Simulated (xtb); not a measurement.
xtb 6.7.1, GFN2-xTB: Cd(F)(nacnac)(tmeda) (CC1=CC(C)=[N](C)->[Cd]2([F])([N]1C)<-[N](C)(C)CC[N]->2(C)C), 48 atoms. The geometry is a generated start, not checked to be a minimum at this level.

```
Property                                                                                                       Result
------------------------  -------------------------------------------------------------------------------------------
method                                                                                                       GFN2-xTB
--acc                                                                                                     1 (default)
--etemp (K)                                                                                             300 (default)
detailed input (--input)  none: ANC optimiser, Lindh (1995) Hessian, microcycle=20, maxdispl=1.0, hlow=0.01 (default)
basis functions                                                                                                   105
valence electrons                                                                                                 110
```

Charge 0 and multiplicity 1 are set for this test and not shown to be the ground state.

The structure is relaxed from this start with --opt LEVEL for the levels crude, sloppy, loose, lax, normal, tight, vtight, extreme, once each. Up to the end of the extreme run atoms move by at most 1.4 Å along an axis.

### Question
What is the loosest level that ends within 1 meV of the extreme run, and how many cycles does it take?

### Answer
normal: 48 cycles against 61, ending 0.30 meV above.

| level | cycles | energy above the extreme run (meV) | gradient norm (eV/Å) |
|---|---|---|---|
| crude | 1 | 51 | 0.10 |
| sloppy | 1 | 51 | 0.10 |
| loose | 1 | 51 | 0.10 |
| lax | 1 | 51 | 0.10 |
| normal | 48 | 0.30 | 0.022 |
| tight | 53 | 0.036 | 0.011 |
| vtight | 58 | under 0.01 | 0.0063 |
| extreme | 61 | — | 0.0058 |
